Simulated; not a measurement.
Consider SnSe2 in the CdI2 type structure (space group P-3m1, No. 164; a = 3.840 Å, c = 6.007 Å; layered, stacked along the Cartesian z axis). Axes: x lies along a and z along c of the hexagonal cell.

Method: PBE-D3(BJ)/PAW, no spin-orbit coupling.

Before the change:

```
Property                         Value
-----------------------------  -------
Shortest interatomic distance  2.730 Å
```

The change: the cell is stretched by 1.50 % along x with no lateral relaxation, atoms relaxed at fixed cell.

Q: What does the calculation give for the shortest interatomic distance and stress after the change?

A: The shortest interatomic distance decreases by 0.0029 Å to 2.728 Å; the stress (xx, yy, zz, yz, xz, xy; compression positive) comes out as (-1.46, -0.42, -0.27, 0.03, 0.00, 0.00) GPa.

The cells carry an imposed strain or load. Whether these cells are dynamically stable was not tested.
